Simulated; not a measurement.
Band offsets of ZnSe less BeTe at a (001) junction, both in the zinc blende type on the lattice of ZnSe, from a 6/6 superlattice relaxed at PBE. Its two interfaces are abrupt and unlike, one with Zn–Te bonds and one with Be–Se bonds; the offsets belong to this pair, and a junction with only one kind of bond can differ. Every level ran on that geometry; hybrids on coarser meshes.

Values marked by level come from PBE (plane waves to 420 eV, PAW); r2SCAN (plane waves to 500 eV, PAW); HSE06 (plane waves to 420 eV, PAW). Geometries and values that name no level are of the first. Spin–orbit coupling is left out; with elements this heavy it can move edges by tenths of an eV. Its k-point mesh 6×6×1, Fermi–Dirac width 0.01 eV. HSE06 ran on meshes of its own (5×5×4, 4×4×1); its edges and gaps are taken over the mesh and over extra points off it, mostly where PBE has its edges.

```
level                     valence offset (eV)  conduction offset (eV)  alignment
------------------------  -------------------  ----------------------  ---------
PBE                                     -0.55                   -1.30    type II
r2SCAN                                  -0.64                   -1.17    type II
HSE06 edges, PBE line-up                  ___                     ___        ___
HSE06                                     ___                     ___          –
```

### Question
Some entries are withheld; supply them.

### Answer

- HSE06 edges, PBE line-up, valence offset (eV): -0.74
- HSE06 edges, PBE line-up, conduction offset (eV): -1.05
- HSE06 edges, PBE line-up, alignment: type II
- HSE06, valence offset (eV): -0.77
- HSE06, conduction offset (eV): -1.09

Against the last row, PBE's valence offset differs by +0.22 eV and its conduction offset by -0.21 eV (PBE less that row).
